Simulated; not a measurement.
In a bare Na wire along [111], 31 atoms a period, spin-degenerate bands cross the Fermi level 21 times between Γ and the zone edge.

Method: PBE (plane waves to 420 eV, PAW). Mesh 1×1×18. No spin polarisation. One-dimensional cell, images about 11 Å apart. An idealised model, cut from the bulk lattice. Symmetry and one short period hold its shape; lower forms weren't sought.

Q: What are the conductance and the two-terminal resistance of a perfect, endless piece?

A: Each crossing on the half of the zone with k > 0 has a partner at −k, so it gives one mode in each direction. Counting spin there are 42 modes, each carrying e²/h = 38.74 μS. G = 42 × 38.74 = 1627.1 μS and R = 1/G = 0.61 kΩ, whatever the length. Scattering by phonons, roughness and contacts can only raise R.
